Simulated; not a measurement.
Functionals compared on a constructed model of the (111) surface of silicon, Si trimer, 2x2 (bottom of the slab: 4 F on 4 bottom sites), in the program (plane waves, PAW). The structure was relaxed with PBE; the other rows are single points on it. Cutoff 420 eV (500 eV for r2SCAN).

Set-up: 39 atoms, 14.1 Å thick at the start with caps and adatoms; mesh 4x4x1; 0.025 eV smearing; dipole correction on; 8 atoms held, the rest relaxed; start symmetry kept, larger cells not searched; no spin (no spin-polarised run to compare, though such a face may carry moments), no spin-orbit, no U. The slab shows no gap over 0.04 eV on its mesh. It is one candidate, not shown to be the stable structure of the face. These notes are the PBE run's.

```tsv
functional	work function of the top face (eV)	rough cost of the single point
PBE	4.88	–
r2SCAN	…	about 5 core-minutes (a rough figure)
```

Task: Complete the blanks.

Result: 
- r2SCAN, work function of the top face (eV): 4.96

The program is a code for electronic structure.
